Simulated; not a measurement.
SnSe (model structure, within 0.1 Å of Fm-3m, No. 225, 6 atoms in the cell) was calculated with PBEsol (PAW).

Numerical settings: plane-wave cutoff 520 eV, 18×18×6 k mesh (along the axes of the cell as run), Fermi–Dirac smearing 0.05 eV, scalar-relativistic PAW data made under PBE.

Cell (relaxed at this level):

Space group Fm-3m (No. 225); a = b = c = 5.9499 Å, α = β = γ = 90.00°

```tsv
atom	site	symmetry	x	y	z
Sn	4a	m-3m	0.0000	0.0000	0.0000
Se	4b	m-3m	0.5000	0.5000	0.5000
```
(The calculation used a hexagonal cell of 6 atoms, a = 4.207 Å and c = 10.305 Å, with c along a body diagonal of the cubic cell; values per cell refer to that cell.)

**Question.** Give the computed band gap and the Γ–Γ gap of the 6-atom cell.

**Answer.** 
* **band gap**: zero within the sampling (0.01 eV is the smallest separation at the sampled k-points, and the bands may cross between them)
* **Γ–Γ gap**: 2.03 eV (in the 6-atom cell, where other k-points of the primitive rock-salt cell fold onto Γ, so it need not be the primitive cell's gap at Γ)

Spin–orbit coupling is not included; it can open or close a gap this small.

Static lattice: no zero-point or thermal effects.

A model structure was made by putting elements into a prototype or built by hand; it is no filed structure, need not be a known phase, and can be a saddle point held by its symmetry.
